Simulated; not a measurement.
Results of PBE0 (PAW) for antifluorite Rb2S.

Numerical settings: plane-wave cutoff 460 eV, 6×6×6 k mesh, Fermi–Dirac smearing 0.01 eV, scalar-relativistic PAW data made under PBE.

Equation-of-state points:

```tsv
V (Å³/atom)	E − E_lowest (meV/atom)
37.200	5.98
37.840	2.68
39.158	0.00
40.137	1.13
41.116	4.55
```

**Question.** What bulk modulus B0 and pressure derivative B′ does a third-order Birch–Murnaghan fit give?

**Answer.** V0 = 39.203 Å³/atom, B0 = 17.0 GPa, B′ = 4.5 (fit to the energies at full precision).

Note: the volume lies 5 % above that of the published cell.
